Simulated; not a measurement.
A bare Ti wire along [11-20], 19 atoms a period, relaxed period 2.827 Å, atoms relaxed at each strain.

```csv
strain,energy (meV a period),axial force (nN)
-0.015,+22.0,-1.78
+0.015,+18.2,+1.24
```

Level of theory: PBE (plane waves to 420 eV, PAW). Mesh 1×1×22. No spin polarisation, so a magnetic state wasn't tested. Periodic along z alone, with about 11 Å of vacuum beside it. An idealised model, cut from the bulk lattice. Only distortions within the start's symmetry and period were free. Buckling under compression is shut out by symmetry and the short period. Energies are free energies at a Fermi–Dirac width of 0.05 eV, from the unstrained cell.

Largest distance between nuclei across the axis 10.4 Å.

**Question.** Work out the axial stiffness dF/dε in two ways, and what it means for a modulus.

**Answer.** From the forces: (+1.24 − (-1.78))/0.030 = 101 nN. From the energies: (E₊ + E₋)/(ε² c) = 0.0402 eV/(0.015² × 2.827 Å) = 63.2 eV/Å = 101 nN. The two agree to within 1 %. A modulus needs an area, which is a convention at this size: a disc as wide as the nuclei (10.4 Å) gives 119 GPa, one 2.5 Å wider 77 GPa.
